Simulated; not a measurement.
Step 5 of the relaxation of C vacancy + S on the C site in diamond, charge 0: positions (Å) and forces (eV/Å). Computed with PBE, PAW (plane waves to 420 eV). 2×2×2 shifted k-points, no spin polarisation. The relaxation began from host sites, with small random moves.

```
63
Lattice="7.1431 0.0000 0.0000 0.0000 7.1431 0.0000 0.0000 0.0000 7.1431" Properties=species:S:1:pos:R:3:forces:R:3 pbc="T T T"
C     -0.1101     1.8665     1.8758    0.0068   -2.2372   -2.0369
S      0.5250     0.5285     0.5861   -0.6548   -0.7483   -2.3649
C      0.8842     2.6738     2.6693    0.3601    0.0249    0.2719
C      1.8579    -0.0999     1.8601   -1.9745   -0.2263   -1.7978
C      1.8816     1.8880    -0.1262   -2.1759   -2.6104    0.6743
C      2.6688     0.8849     2.6667    0.2084    0.3839    0.1624
C      2.6749     2.6696     0.8763    0.1438    0.4047    0.4655
C      0.0037     0.0059     3.5888    0.1390   -0.0269   -0.2228
C     -0.0046     1.8025     5.3515   -0.0416    0.5016   -0.7165
C      0.8926     0.8950     4.4633    0.0456   -0.1533    0.2849
C      0.9093     2.7016     6.2244    0.0930    0.4853   -0.2937
C      1.8050    -0.0076     5.3558    0.4399   -0.1371   -0.8222
C      1.7810     1.7801     3.5622   -0.0892   -0.0326   -0.1130
C      2.7067     0.9051     6.2264    0.2132    0.1857   -0.2417
C      2.6794     2.6759     4.4464    0.0881    0.1271    0.1666
C      0.0077     3.5783     0.0018    0.0905   -0.0859    0.3004
C     -0.0071     5.3424     1.8127   -0.1809   -0.5159    0.4985
C      0.8863     4.4653     0.8973    0.1357    0.0564   -0.3359
C      0.9040     6.2243     2.7090    0.2023   -0.2056    0.2806
C      1.7771     3.5627     1.7762    0.0615   -0.0339   -0.0412
C      1.7938     5.3538    -0.0112    0.7853   -0.6870   -0.2630
C      2.6764     4.4505     2.6741    0.0956    0.0926    0.0605
C      2.7029     6.2262     0.9000    0.1161   -0.0357    0.0354
C     -0.0020     3.5783     3.5807   -0.2318   -0.0907   -0.1599
C      0.0290     5.3756     5.3706   -1.0482   -0.2647   -0.1073
C      0.8990     4.4577     4.4562    0.4072    0.2401    0.2132
C      0.9995     6.1754     6.1656    0.9476    2.1661    2.6509
C      1.7976     3.5877     5.3334   -0.2372   -0.1102    0.0755
C      1.7965     5.3388     3.5862   -0.2144    0.0716   -0.1151
C      2.7022     4.4641     6.2417   -0.1133   -0.1310    0.4540
C      2.7032     6.2472     4.4590   -0.1015    0.2727    0.0658
C      3.5868     0.0093     0.0038   -0.1706   -0.1100    0.0822
C      3.5665     1.7769     1.7724   -0.0600   -0.0082    0.0513
C      4.4695     0.8872     0.8876    0.2121    0.0444    0.1053
C      4.4534     2.6760     2.6763   -0.0008    0.0529    0.0164
C      5.3477    -0.0141     1.8134   -0.5376   -0.0915    0.3324
C      5.3615     1.7993    -0.0102   -0.7653    0.4271   -0.3554
C      6.2198     0.8996     2.7191   -0.0725    0.2863   -0.0244
C      6.2272     2.6975     0.9039   -0.1871    0.4364    0.1029
C      3.5772    -0.0013     3.5769   -0.0309   -0.3214   -0.1025
C      3.5879     1.7909     5.3365   -0.0212   -0.1144    0.0049
C      4.4588     0.8979     4.4570    0.2700    0.2550    0.3602
C      4.4653     2.6967     6.2432   -0.0809   -0.0002    0.4152
C      5.3835     0.0201     5.3839   -0.1348   -0.8221   -0.5616
C      5.3399     1.7910     3.5882   -0.0352   -0.0526    0.0016
C      6.1937     0.9952     6.1693    1.7433    1.0339    2.7493
C      6.2496     2.7021     4.4604    0.1700   -0.1929    0.0845
C      3.5823     3.5821    -0.0011    0.0451   -0.0708   -0.4852
C      3.5801     5.3421     1.7861    0.1097   -0.0620    0.0488
C      4.4617     4.4610     0.8989    0.2875    0.3161    0.1766
C      4.4587     6.2444     2.6985   -0.1287    0.2308   -0.0021
C      5.3385     3.5851     1.7929    0.1076   -0.1349   -0.1651
C      5.3948     5.3840     0.0184   -0.4252   -0.2613   -0.6630
C      6.2453     4.4554     2.7019    0.2588    0.0162   -0.0461
C      6.1870     6.1746     1.0142    2.1180    2.4067    0.9148
C      3.5738     3.5728     3.5703   -0.0696   -0.1363   -0.1417
C      3.5923     5.3660     5.3641    0.1386    0.0593    0.0054
C      4.4717     4.4696     4.4692    0.0836    0.0820    0.1264
C      4.4948     6.2690     6.2652   -0.2035   -0.1402   -0.0156
C      5.3659     3.5876     5.3668    0.0427    0.1039   -0.1035
C      5.3672     5.3640     3.5885   -0.1704   -0.1078    0.0059
C      6.2705     4.4808     6.2659   -0.0199    0.0668   -0.1939
C      6.2647     6.2578     4.4785    0.0107    0.1290    0.2473
```

The cell's energy here lies 1.68 eV above the relaxed end, reached after 10 steps.
